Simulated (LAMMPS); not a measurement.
Quenches with several potentials: a melt of Si (diamond structure), cooled from 2530 K to 300 K at 1e+14 K/s, at zero pressure. The cells hold 64 atoms for the two SNAP potentials, 512 for the four MEAM ones and 1000 for the rest. With one sample each, small differences between potentials can be scatter, above all for the 64-atom cells.

The levels:
- MEAM AlSiMgCuFe.meam: classical MD, pair style meam, file AlSiMgCuFe.meam (LAMMPS); Jelinek, Groh, Horstemeyer, Houze, Kim, Wagner, Moitra and Baskes, Phys Rev B, 85, 245102 (2012)
- MEAM Si_1.meam.spline: classical MD, pair style meam/spline, file Si_1.meam.spline (LAMMPS); Lenosky, Sadigh, Alonso, Bulatov, de la Rubia, Kim, Voter and Kress, Modell Simul Mater Sci Eng, 8, 825 (2000)
- MEAM Si_2.meam.spline: classical MD, pair style meam/spline, file Si_2.meam.spline (LAMMPS); Du, Lenosky, Hennig, Goedecker, Wilkins, Phys Stat Sol, 248, 2050 (2011)
- MEAM library.meam-Si: classical MD, pair style meam, file library.meam (library.meam-Si) (LAMMPS); Baskes, Phys Rev B, 46, 2727-2742 (1992)
- SNAP Si_Zuo_JPCA2020.quadratic.snap: MD with a machine-learned potential, pair style snap, file Si_Zuo_JPCA2020.quadratic.snap (LAMMPS); Y. Zuo, C. Chen, X, Li, Z. Deng, Y. Chen, J. Behler, G. Csányi, A. V. Shapeev, A. P. Thompson, M. A. Wood, S. P. Ong, "Performance and Cost Assessment of Machine Learning Interatomic Potentials" J. Phys. Chem. A 124, 4, 731-745 (2020)
- SNAP Si_Zuo_JPCA2020.snap: MD with a machine-learned potential, pair style snap, file Si_Zuo_JPCA2020.snap (LAMMPS); Y. Zuo, C. Chen, X, Li, Z. Deng, Y. Chen, J. Behler, G. Csányi, A. V. Shapeev, A. P. Thompson, M. A. Wood, S. P. Ong, "Performance and Cost Assessment of Machine Learning Interatomic Potentials" J. Phys. Chem. A 124, 4, 731-745 (2020)
- Si.edip: classical MD, pair style edip, file Si.edip (LAMMPS); Justo, Bazant, Kaxiras, Bulatov and Yip, Phys Rev B, 58, 2539 (1998)
- Si.sw: classical MD, pair style sw, file Si.sw (LAMMPS); Stillinger and Weber,  Phys Rev B, 31, 5262, (1985)
- Si.tersoff.mod: classical MD, pair style tersoff/mod, file Si.tersoff.mod (LAMMPS); Kumagai, Izumi, Hara and Sakai, Comp Mat Sci, 39, 457 (2007)
- Si.tersoff.modc: classical MD, pair style tersoff/mod/c, file Si.tersoff.modc (LAMMPS)
- SiCGe.tersoff-Si(D)-Ge: classical MD, pair style tersoff, file SiCGe.tersoff (SiCGe.tersoff-Si(D)-Ge) (LAMMPS); Tersoff, Phys Rev B, 39, 5566 (1989)
- SiC_1994.tersoff: classical MD, pair style tersoff, file SiC_1994.tersoff (LAMMPS); Tersoff, Phys Rev B, 49, 16349 (1994)
- SiC_Erhart-Albe.tersoff: classical MD, pair style tersoff, file SiC_Erhart-Albe.tersoff (LAMMPS); Erhart and Albe, Phys Rev B, 71, 035211 (2005)

```csv
potential,state,density,coordination number,most common Si-Si-Si angle,energy above the crystal,rough cost (ms per atom and simulated ps)
Si.edip,glass,2.30 g/cm³ (one sample),4.28 (counted to 2.78 Å),"at the 3° bin centred on 106.5°, after smoothing over three bins (mean of all 107°)",0.288 eV/atom,1 to 3
MEAM AlSiMgCuFe.meam,glass,2.45 g/cm³ (one sample),6.56 (counted to 3.14 Å),-,0.309 eV/atom,3 to 10
MEAM Si_1.meam.spline,glass,3.27 g/cm³ (one sample),7.72 (counted to 3.10 Å),"at the 3° bin centred on 58.5°, after smoothing over three bins (mean of all 99°)",0.149 eV/atom,3 to 10
MEAM Si_2.meam.spline,glass,2.36 g/cm³ (one sample),4.06 (counted to 2.86 Å),"at the 3° bin centred on 112.5°, after smoothing over three bins (mean of all 109°)",0.222 eV/atom,10 to 30
MEAM library.meam-Si,glass,2.46 g/cm³ (one sample),6.27 (counted to 3.18 Å),"at the 3° bin centred on 103.5°, after smoothing over three bins (mean of all 101°)",0.357 eV/atom,1 to 3
SNAP Si_Zuo_JPCA2020.quadratic.snap,glass,2.49 g/cm³ (one sample),4.39 (counted to 2.86 Å),"at the 3° bin centred on 103.5°, after smoothing over three bins (mean of all 106°)",0.208 eV/atom,300 to 1000
SNAP Si_Zuo_JPCA2020.snap,glass,2.28 g/cm³ (one sample),4.13 (counted to 2.86 Å),"at the 3° bin centred on 109.5°, after smoothing over three bins (mean of all 108°)",0.183 eV/atom,100 to 300
Si.sw,glass,2.50 g/cm³ (one sample),4.76 (counted to 2.94 Å),"at the 3° bin centred on 103.5°, after smoothing over three bins (mean of all 106°)",0.239 eV/atom,3 to 10
Si.tersoff.mod,glass,2.44 g/cm³ (one sample),4.45 (counted to 2.90 Å),"at the 3° bin centred on 109.5°, after smoothing over three bins (mean of all 106°)",0.263 eV/atom,3 to 10
Si.tersoff.modc,glass,2.39 g/cm³ (one sample),4.21 (counted to 2.82 Å),"at the 3° bin centred on 112.5°, after smoothing over three bins (mean of all 108°)",0.237 eV/atom,3 to 10
SiCGe.tersoff-Si(D)-Ge,glass,2.29 g/cm³ (one sample),4.16 (counted to 2.82 Å),"at the 3° bin centred on 106.5°, after smoothing over three bins (mean of all 108°)",0.312 eV/atom,3 to 10
SiC_1994.tersoff,glass,2.31 g/cm³ (one sample),4.17 (counted to 2.82 Å),"at the 3° bin centred on 109.5°, after smoothing over three bins (mean of all 108°)",0.306 eV/atom,1 to 3
SiC_Erhart-Albe.tersoff,glass,2.30 g/cm³ (one sample),4.11 (counted to 2.78 Å),"at the 3° bin centred on 106.5°, after smoothing over three bins (mean of all 108°)",0.329 eV/atom,1 to 3
```

Costs are rough: whole-run CPU time with set-up and analysis, from shared machines, in bands a factor of about three wide.

Caution: the potential MEAM library.meam-Si is a first-neighbour MEAM set with a 4 Å cutoff, used here without a parameter file and away from the static properties it was fitted to.
